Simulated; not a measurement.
Point defect Cd_Ga in zinc-blende GaAs

Method: PBE, PAW (plane waves to 420 eV). The supercell holds 64 host sites (2×2×2 repeats of a cell of 8 atoms), with a 2×2×2 shifted k-point sampling for the final energies. Site at the start: the Ga site. Charged cells carry a point-charge image correction with potential alignment at far atoms. Dielectric constants: PBE linear response of the host. Host gap at this level: 0.16 eV. These values are not converged in cell size to better than tenths of an eV. PBE closes or nearly closes this host's gap, so even the neutral cell can hold carriers in host bands. Spin–orbit coupling is left out. Each state is the lowest found from its start.

Formation energies E_f are given with the Fermi level at the valence-band maximum. Chemical conditions: As-rich (Δμ(Ga) = -0.70 eV, Δμ(Cd) = -0.27 eV, bounded by CdAs2 (I4_122); only phases computed here count, gases as isolated molecules at 0 K). Reference phases: Cd: hcp Cd, Ga: alpha gallium.

Charges with a result: +1, 0, −1. Others weren't obtained, and one of them could lie lower, also by skipping a charge.

```
charge         moment (μB)  largest move off a lattice site (Å)  image correction with alignment (eV)  E_f, As-rich (eV)
------  ------------------  -----------------------------------  ------------------------------------  -----------------
+1*     not spin-polarised                                 0.13                                     –                  –
0*              fractional                                 0.12                                     –                  –
−1      not spin-polarised                                 0.11                                  0.01               0.74
```

* At this level the carrier isn't localised at the defect: at charge +1 holes occupy the valence band; at charge 0 holes occupy the valence band. Such a state is shallow or no state of the defect, and this cell gives it no level.
